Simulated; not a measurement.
# MoTe2 under a change: uniaxial strain ε_zz = −5.26 %

Take MoTe2 in the 2H-MoS2 type structure (space group P6_3/mmc, No. 194; a = 3.497 Å, c = 13.697 Å; layered, stacked along the Cartesian z axis) as the base. Axes: x lies along a and z along c of the hexagonal cell.

It is then changed as follows: uniaxial strain ε_zz = −5.26 %, all other strain components held at zero; the atoms relax in the strained cell.

All numbers come from an electronic-structure code, PBE-D3(BJ), PAW, cutoff 420 eV, scalar-relativistic without spin-orbit coupling, earlier PAW set. Γ-centred 11×11×3 mesh, Fermi–Dirac width 0.05 eV.

```tsv
quantity	base	changed	shift
volume per atom	24.17 Å³	22.90 Å³	-1.27 Å³
space group	P6_3/mmc (No. 194)	P6_3/mmc (No. 194)	–
shortest interatomic distance	2.716 Å	2.701 Å	-0.015 Å
energy relative to the base (free energy F)	0 meV/atom	+19 meV/atom	+19 meV/atom
pressure (mean of the normal stresses, compression positive)	0.0 GPa	2.7 GPa	+2.7 GPa
band gap	0.60 eV	zero	–
stress (xx, yy, zz, yz, xz, xy; compression positive) (rough)	–	(1.4, 1.4, 5.4, 0.0, 0.0, 0.0) GPa	–
```

Final structure:

```yaml
crystal:
  lattice:
    - [3.49670, 0.00000, 0.00000]
    - [-1.74835, 3.02823, 0.00000]
    - [0.00000, 0.00000, 12.97682]
  atoms:
    - { symbol: Mo, position: [0.33333, 0.66667, 0.75000] }
    - { symbol: Mo, position: [0.66667, 0.33333, 0.25000] }
    - { symbol: Te, position: [0.33333, 0.66667, 0.11167] }
    - { symbol: Te, position: [0.66667, 0.33333, 0.61167] }
    - { symbol: Te, position: [0.66667, 0.33333, 0.88833] }
    - { symbol: Te, position: [0.33333, 0.66667, 0.38833] }
```

A case with no gap was solved on a k-mesh chosen for an insulator, which is coarse for it. Without a gap, meshes like the base's 11×11×3 leave anisotropic stresses uncertain by several tenths of a GPa, and small strain energies with them. Spin-orbit coupling, missing from the scalar runs, can matter with Te. Stability against distortions was not tested. All final runs are without spin polarisation. The D3 term's C6 switches between coordination references near this geometry, which can add small steps to energies. The zero or small gap of MoTe2 under uniaxial strain ε_zz = −5.26 % can change with the level of theory.
